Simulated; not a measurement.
## Mg2Sn, response to strain

Base system: Mg$_{2}$Sn (space group Fm-3m, No. 225; a = 6.747 Å; relaxed with 0.1 eV smearing). Axes: x, y, z lie along the cube axes.

Strains are applied to the cell and any free atomic positions relax; under biaxial strain the out-of-plane vector relaxes too.

Calculations: unnamed code, PBEsol, PAW, cutoff 420 eV, no spin-orbit coupling.

Candidates:
(a) biaxial strain −0.83 %, plane normal [111], relaxed out of plane
(b) biaxial strain +1.25 %, plane normal [111], relaxed out of plane
(c) biaxial strain +1.67 %, plane normal [111], relaxed out of plane
(d) biaxial strain +0.83 %, plane normal [111], relaxed out of plane

Notes on the quantities. in-plane stress: mean in-plane stress (compression positive).

Problem. Order them by in-plane stress, lowest first.

Solution. (c) biaxial strain +1.67 %, plane normal [111], relaxed out of plane (-1.5 GPa), (b) biaxial strain +1.25 %, plane normal [111], relaxed out of plane (-1.1 GPa), (d) biaxial strain +0.83 %, plane normal [111], relaxed out of plane (-0.8 GPa), (a) biaxial strain −0.83 %, plane normal [111], relaxed out of plane (+0.8 GPa)

Stability against distortions was not tested.
